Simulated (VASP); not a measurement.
## AlN: band gap against shear

AlN (wurtzite, P6_3mc, 10.458 Å³/atom and stress up to 0.12 GPa in the relaxed cell, c along z) under an engineering shear γ in the yz plane. PBEsol in VASP (plane waves, PAW), 600 eV, 12×12×6 Γ-centred mesh, Gaussian smearing 0.05 eV; ions are relaxed, or left where forces stay under 0.02 eV/Å, within the symmetry of each cell. Gaps are the smallest on the run's k-mesh, which can miss an edge that lies off it, without spin-orbit coupling; in all rows the valence edge lies at Γ and the conduction edge at Γ.

Here q stands for square of the shear in per cent and Eg for gap.

```csv
square of the shear in per cent,gap (eV)
0.00,4.115
0.25,4.113
1.00,4.109
2.25,4.103
9.00,?
```

### Question
Using a straight line, estimate the missing Eg at q = 9.00 from the other rows, showing the fit.

### Answer
Means: q 0.87500, Eg 4.1100. About the means, the sum of products is -0.016000 and the sum of squares of q is 3.0625; the slope is their ratio. Least squares gives Eg = 4.1146 - 0.00522·q. Residuals (row less fit): 0.0004, -0.0003, -0.0004, 0.0001; standard error 0.0005 (degrees of freedom: 2). The gap is taken as even in the shear. At the withheld row, Eg = 4.1146 - 0.00522 × 9.00 = 4.0676 eV. The calculation gives 4.070 eV, 0.0024 eV above the prediction (5.3 % of the range of Eg in the table). The row lies outside the fitted rows, so this is an extrapolation. The scatter of the fitted rows lies at the last printed digit.

A polynomial of degree 2 through the 6 other runs of the series gives 4.070 there, so most of the miss is curvature that the fit leaves out. Rows are the converged runs of the series near zero and its far end, less any whose ions stayed unrelaxed beside relaxed ones; series whose fitted rows scatter by over a few per cent of the range, as at a crossing or softening among them, aren't shown in this form. Most that stay on the fit to the last digits aren't either.
